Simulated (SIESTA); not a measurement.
A self-consistent single point of CdF2 (P1, 3 atoms in the cell) with SIESTA.

Level of theory: GGA PBEsol, numerical atomic orbitals DZP, PseudoDojo PBEsol standard norm-conserving potentials (rewritten from UPF to PSML) in SIESTA.

The change in words: atoms moved at random. Reference geometry:
```yaml
crystal:
  lattice:
    - [0.00000, 2.72077, 2.72077]
    - [2.72077, 0.00000, 2.72077]
    - [2.72077, 2.72077, 0.00000]
  atoms:
    - { symbol: Cd, position: [0.00000, 0.00000, 0.00000] }
    - { symbol: F, position: [0.25000, 0.25000, 0.25000] }
    - { symbol: F, position: [0.75000, 0.75000, 0.75000] }
```

Reference input (self-consistent single point, DFT, GGA PBEsol, numerical atomic orbitals DZP, PseudoDojo PBEsol standard norm-conserving potentials (rewritten from UPF to PSML)): XC.functional = GGA; XC.authors = PBEsol; potentials = PseudoDojo PBEsol standard; PAO.BasisSize = DZP; PAO.EnergyShift = 0.01 Ry; MeshCutoff = 350 Ry; kgrid.MonkhorstPack = 7 7 7; OccupationFunction = FD; ElectronicTemperature = 0.02 eV; MaxSCFIterations = 150; SCF.Mixer.Method = Pulay; SCF.Mixer.Weight = 0.25. This run's input differs from it in these lines:

```diff
@@ -18,5 +18,5 @@
 %block AtomicCoordinatesAndAtomicSpecies
-     0.000000000    0.000000000    0.000000000  1
-     1.360387000    1.360387000    1.360387000  2
-     4.081161000    4.081161000    4.081161000  2
+    -0.007912011   -0.018052335    0.021992016  1
+     1.389297945    1.348859081    1.353157903  2
+     4.060164787    4.110746696    4.066400801  2
 %endblock AtomicCoordinatesAndAtomicSpecies
```

The program printed (abridged):

```
        iscf     Eharris(eV)        E_KS(eV)     FreeEng(eV)     dDmax    Ef(eV) dHmax(eV)
   scf:    1    -6102.440500    -6101.260276    -6101.260276  1.586726 -4.046635 10.115853
   scf:    2    -6105.042906    -6103.459841    -6103.459841  0.280430 -5.580445  4.454742
   scf:    3    -6103.979665    -6103.823859    -6103.823859  0.185750 -4.902617  0.630379
   scf:    4    -6103.839253    -6103.836904    -6103.836904  0.044917 -5.167297  0.126999
   scf:    5    -6103.837757    -6103.837349    -6103.837349  0.001951 -5.155386  0.097316
   scf:    6    -6103.838426    -6103.838073    -6103.838073  0.008853 -5.107042  0.014659
   scf:    7    -6103.838086    -6103.838080    -6103.838080  0.000372 -5.109338  0.007082
   scf:    8    -6103.838084    -6103.838082    -6103.838082  0.000309 -5.111261  0.001795
mix: Pulay -- inversion failed, > SVD [rank/size] 4 / 7
   scf:    9    -6103.838082    -6103.838082    -6103.838082  0.000035 -5.111482  0.001055
   scf:   10    -6103.838082    -6103.838082    -6103.838082  0.000055 -5.111834  0.000071
SCF Convergence by DM+H criterion
max |DM_out - DM_in|         :     0.0000546730
max |H_out - H_in|      (eV) :     0.0000712080
SCF cycle converged after 10 iterations

Using DM_out to compute the final energy and forces

siesta: E_KS(eV) =            -6103.8381

siesta: E_KS - E_eggbox =     -6103.8381

siesta: Atomic forces (eV/Ang):
     1    0.045136    0.158439   -0.188434
     2   -0.166799    0.049196    0.063374
     3    0.144822   -0.202627    0.121647
   Tot    0.023159    0.005007   -0.003413
   Max    0.202627
   Res    0.138938    sqrt( Sum f_i^2 / 3N )
   Max    0.202627    constrained

Stress tensor Voigt[x,y,z,yz,xz,xy] (kbar):       93.37       94.02       95.14        2.84       -2.62        0.35
(Free)E + p*V (eV/cell)    -6106.2058
Target enthalpy (eV/cell)    -6103.8381

   [... lines left out ...]
siesta: FreeEng =     -6103.838082
   [... lines left out ...]
siesta:     0.058276    0.000217   -0.001633
siesta:     0.000217    0.058681    0.001772
siesta:    -0.001633    0.001772    0.059380

siesta: Cell volume =         40.281664 Ang**3

siesta: Pressure (static):
siesta:                Solid            Molecule  Units
siesta:          -0.00064019         -0.00065081  Ry/Bohr**3
siesta:          -0.05877930         -0.05975442  eV/Ang**3
siesta:         -94.17482845        -95.73713556  kBar
```

The run converged in 10 iterations. Against the reference run the free energy rises by 3.7 meV/atom, the pressure goes from -9.68 to -9.42 GPa, the largest force goes from 0.000 to 0.277 eV/Å and the gap on the mesh goes from 2.956 to 2.938 eV.

The starting cell comes from a database of computed structures (which also holds hypothetical and non-ambient phases and stackings), without a prior relaxation at this level. Its lattice was rescaled by a random factor within 2.5 % of one. For this run, on top of that: atoms moved at random. Values carry the incompleteness of an atom-centred basis. With a pressure of about -9 GPa the cell is away from its equilibrium volume at this level.
